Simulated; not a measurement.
Input and output of a relaxation of the atoms for Os (hcp, with the atoms displaced at the start, which lowers the symmetry to P-1; 2 atoms in the cell).

Computed with PBE (plane waves, PAW).

The change in words: atoms moved at random; scf.convergence.dr2_threshold: default (1e-07 eV) → 0.001 eV; relax: default → atoms; relax.f_tol: default → 0.03 eV/Å. Reference geometry:
```
CELL_PARAMETERS angstrom
      2.69176     0.00000     0.00000
     -1.34588     2.33113     0.00000
      0.00000     0.00000     4.24065
ATOMIC_POSITIONS crystal
  Os 0.33333 0.66667 0.25000
  Os 0.66667 0.33333 0.75000
```

Reference input (self-consistent single point, DFT, PBE, plane waves, default PAW files): basis.ecutwfc = 420 eV; kpoints.mp_grid.grid = 18 18 10; hamiltonian.xc = pbe; hamiltonian.pseudopotentials = {kind: paw} (the program's default PAW files); scf.occupations.method = cold; scf.occupations.width = 0.1 eV. This run's input differs from it in these lines:

Input:
```diff
@@ -7,4 +7,4 @@
   atoms:
-    - { symbol: Os, position: [0.33333300, 0.66666700, 0.25000000] }
-    - { symbol: Os, position: [0.66666700, 0.33333300, 0.75000000] }
+    - { symbol: Os, position: [0.32296100, 0.66168600, 0.25072100] }
+    - { symbol: Os, position: [0.67703900, 0.33831400, 0.74927900] }
 basis:
@@ -22,2 +22,6 @@
     width: 0.1
+  convergence:
+    dr2_threshold: 1.0e-03 eV
+relax:
+  f_tol: 0.03
 output:
```

Output (repeated stretches shortened):

```
   [... SCF lines of the steps left out ...]
relax step   1: F+E_penalty+E_count = -22768.88770188 eV  Δ(F+E_penalty+E_count) = +0.000e0 eV  max|allowed force component| = 4.950e-1 eV/Å  Δτ_max = 0.0000 Å  (4 SCF iters, accepted)
relax step   2: F+E_penalty+E_count = -22768.87883123 eV  Δ(F+E_penalty+E_count) = +8.871e-3 eV  max|allowed force component| = 6.429e-1 eV/Å  Δτ_max = 0.0550 Å  (3 SCF iters, rejected (line search))
relax step   3: F+E_penalty+E_count = -22768.90180327 eV  Δ(F+E_penalty+E_count) = -1.410e-2 eV  max|allowed force component| = 1.524e-2 eV/Å  Δτ_max = 0.0243 Å  (2 SCF iters, accepted)
relax step   4: F+E_penalty+E_count = -22768.90185520 eV  Δ(F+E_penalty+E_count) = -5.194e-5 eV  max|allowed force component| = 2.238e-2 eV/Å  Δτ_max = 0.0002 Å  (2 SCF iters, accepted)
solved again in the potential of the output density, not every published eigenvalue holds within its bar: 22 eigenvalues moved, the lowest at band 10 …
Stability not checked (fill_not_monotonic)
Free energy (F): -22768.901855 eV
Internal energy: -22768.901701 eV  (E = F + TS)
E sigma→0 (E₀):  -22768.901804 eV
Entropy (-TS):   -0.000154 eV (-0.077 meV/atom)
Fermi energy:    27.611004 eV
--- Forces (eV/Å), atoms counted from 1 ---
  atom   1  Os     0.00080064     0.00044719    -0.02238114
   [... lines left out ...]
--- Relaxed structure (4 steps of the walk, 3 accepted, 0 SCFs on fresh bases) ---
  F+E_penalty+E_count = -22768.90185520 eV   max|allowed force component| = 2.238e-2 eV/Å
  atoms:
    - { symbol: Os, position: [0.3333154894518953, 0.6666578970643762, 0.2500558483256577] }
    - { symbol: Os, position: [0.6666845105481047, 0.33334210293562383, 0.7499441516743424] }
```

The run converged. 

Summary of the result:
- Free energy E − TS (on the zero of these files): -22768.9019 eV
- Fermi level (on the code's own zero): 27.61 eV
- Pressure: 33.27 GPa
- Largest force (vector length): 0.022 eV/Å (not reliable at this size: the loose SCF threshold leaves an error in the forces, and the atoms are almost exactly back on the hcp sites, where symmetry makes the forces vanish)
- Relaxation steps: 4

The starting cell comes from a database of computed structures (which also holds hypothetical and non-ambient phases and stackings), without a prior relaxation at this level. Its lattice was rescaled by a random factor within 2.5 % of one. For this run, on top of that: atoms moved at random. Spin polarisation is off. The program's pressure includes its estimate of the finite-basis (Pulay) stress.

Cost on one core of a shared machine: roughly 2 min.
